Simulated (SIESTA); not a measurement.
## Short convergence ladders for Be (P-3m1, 2 atoms in the cell)

```xyz
2
Lattice="1.1393 -1.9733 0.0000 1.1393 1.9733 0.0000 0.0000 0.0000 3.5621" Properties=species:S:1:pos:R:3 pbc="T T T"
Be     1.1393     0.6578     0.9405
Be     1.1393    -0.6578     2.6716
```

Base method: GGA PBE, numerical atomic orbitals DZP, PseudoDojo PBE standard norm-conserving potentials (rewritten from UPF to PSML) run with SIESTA.

Base settings: XC.functional = GGA; XC.authors = PBE; potentials = PseudoDojo PBE standard; PAO.BasisSize = DZP; PAO.EnergyShift = 0.005 Ry; MeshCutoff = 300 Ry; kgrid.MonkhorstPack = 14 14 8; OccupationFunction = FD; ElectronicTemperature = 1160.45 K; PAO.Polarization.NonPerturbative = true.

Core times come from one kind of shared machine, to one figure; runs under 30 s give none.

**The k-point mesh at a smearing width of 0.3 eV**

In this ladder: ElectronicTemperature = 3481.36 K.

Only quantities that move along the ladder and can be compared are tabulated.

```csv
kgrid.MonkhorstPack,free energy less the last step's (meV/atom),pressure (GPa),largest difference of a force vector from the last step's (eV/Å),core time / last (rough)
6 6 3,39.72,0.13,0.002,–
7 7 4,41.74,0.02,0.005,–
8 8 5,3.38,0.04,0.010,–
10 10 6,6.47,0.04,0.002,–
12 12 7,-1.75,-0.30,0.001,–
15 15 8,0.64,-0.27,0.000,0.1
18 18 10,0.31,-0.24,0.000,0.2
26 26 15,-0.04,-0.25,0.000,0.5
32 32 18,0.00,-0.25,0.000,1
```

Coarsest kgrid.MonkhorstPack that holds the forces within 0.005 eV/Å of the last step, with all finer ones: 10 10 6; the step before is off by 0.010 eV/Å.

Coarsest kgrid.MonkhorstPack that holds the free energy within 0.5 meV/atom of the last step, with all finer ones: 18 18 10, at about 0.2 of the last step's time; the step before is off by 0.64 meV/atom.

Coarsest kgrid.MonkhorstPack that holds the pressure within 0.1 GPa of the last step, with all finer ones: 12 12 7; the step before is off by 0.29 GPa.

Two neighbours can agree and both be off: 7 7 4 and 8 8 5 differ by 0.02 GPa in the pressure, yet lie about 0.29 GPa from the last step.

**The width of Gaussian smearing**

In this ladder: kgrid.MonkhorstPack = 23 23 13; OccupationFunction = MP; OccupationMPOrder = 0.

Narrow widths need finer meshes than wide ones, so the last steps can hold mesh noise.

Only quantities that move along the ladder and can be compared are tabulated; pressure and forces are left out, as mesh noise rules them at narrow widths.

| ElectronicTemperature | free energy less the last step's (meV/atom) |
|---|---|
| 11604.5 K | -16.57 |
| 5802.26 K | -3.09 |
| 3481.36 K | -0.89 |
| 2320.9 K | -0.32 |
| 1160.45 K | -0.05 |
| 580.23 K | 0.00 |

Widest ElectronicTemperature that holds the free energy within 5 meV/atom of the last step, with all finer ones: 5802.26 K; the step before is off by 17 meV/atom.

**The SCF threshold**

In this ladder: SCF.DM.Tolerance = default; SCF.DM.Converge = false; SCF.H.Converge = false; SCF.FreeE.Converge = true.

The mesh stays at the base's, so the ladder's end is converged at best in this setting alone.

Only quantities that move along the ladder and can be compared are tabulated.

| SCF.FreeE.Tolerance | free energy less the last step's (meV/atom) | pressure (GPa) | largest difference of a force vector from the last step's (eV/Å) |
|---|---|---|---|
| 1.0E-01 eV | 2.31 | -1.19 | 0.196 |
| 1.0E-02 eV | 2.31 | -1.19 | 0.196 |
| 1.0E-03 eV | 0.00 | -0.40 | 0.000 |
| 1.0E-04 eV | 0.00 | -0.40 | 0.000 |
| 1.0E-05 eV | 0.00 | -0.40 | 0.000 |
| 1.0E-06 eV | 0.00 | -0.40 | 0.000 |
| 1.0E-07 eV | 0.00 | -0.40 | 0.000 |
| 1.0E-08 eV | 0.00 | -0.40 | 0.000 |
| 1.0E-10 eV | 0.00 | -0.40 | 0.000 |

Coarsest SCF.FreeE.Tolerance that holds the free energy within 0.5 meV/atom of the last step, with all finer ones: 1.0E-03 eV; the step before is off by 2.3 meV/atom.

Coarsest SCF.FreeE.Tolerance that holds the forces within 0.01 eV/Å of the last step, with all finer ones: 1.0E-03 eV; the step before is off by 0.20 eV/Å.

Coarsest SCF.FreeE.Tolerance that holds the pressure within 0.05 GPa of the last step, with all finer ones: 1.0E-03 eV; the step before is off by 0.79 GPa.

Two neighbours can agree and both be off: 1.0E-01 eV and 1.0E-02 eV differ by 0.00 meV/atom in the free energy, yet lie about 2.3 meV/atom from the last step.

On the base run: the starting cell has typed, rounded lattice constants, without a prior relaxation at this level. Its lattice was rescaled by up to half a per cent. One atom was moved a little off its site on purpose. Values carry the incompleteness of an atom-centred basis.

Left out of this page: 2 runs of the series outside the window shown, repeating another row's setting, or not comparable; 1 run of the series stopped by limits of time or memory.
